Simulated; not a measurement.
A geometry from early in the relaxation of H2 on graphene, one in a 3x3 cell, started at the site 'hollow C-C-C-C-C-C'.

```xyz
20
Lattice="7.3995 0.0000 0.0000 -3.6997 6.4081 0.0000 0.0000 0.0000 19.0000" Properties=species:S:1:pos:R:3 pbc="T T T"
C      0.0000     1.4240     9.5000
C     -1.2332     3.5601     9.5000
C     -2.4665     5.6961     9.5000
C      2.4665     1.4240     9.5000
C      1.2332     3.5601     9.5000
C      0.0000     5.6961     9.5000
C      4.9330     1.4240     9.5000
C      3.6997     3.5601     9.5000
C      2.4665     5.6961     9.5000
C      1.2332     0.7120     9.5000
C      0.0000     2.8481     9.5000
C     -1.2332     4.9841     9.5000
C      3.6997     0.7120     9.5000
C      2.4665     2.8481     9.5000
C      1.2332     4.9841     9.5000
C      6.1662     0.7120     9.5000
C      4.9330     2.8481     9.5000
C      3.6997     4.9841     9.5000
H     -1.6132     2.1360    11.0400
H     -0.8532     2.1360    11.0400
```

Set-up: 20 atoms; mesh 4x4x1; 0.05 eV smearing; dipole correction on; one frame; no symmetry held; no spin, no spin-orbit, no U.

Problem. Which of the free atoms feel forces over three tenths of the largest in PBE with D3(BJ) dispersion run with an electronic-structure code, and what are they? Held atoms (counted from 1): 5.

Solution. 

| atom | Fx (eV/Å) | Fy | Fz |
|---|---|---|---|
| H19 | 0.51 | 0.00 | 2.07 |
| H20 | -0.51 | 0.00 | 2.07 |
| C2 | 0.00 | 0.44 | -0.78 |
| C16 | 0.00 | -0.44 | -0.78 |
| C1 | 0.20 | -0.25 | -0.64 |
| C7 | -0.20 | -0.25 | -0.64 |
| C11 | 0.20 | 0.25 | -0.64 |
| C17 | -0.20 | 0.25 | -0.64 |
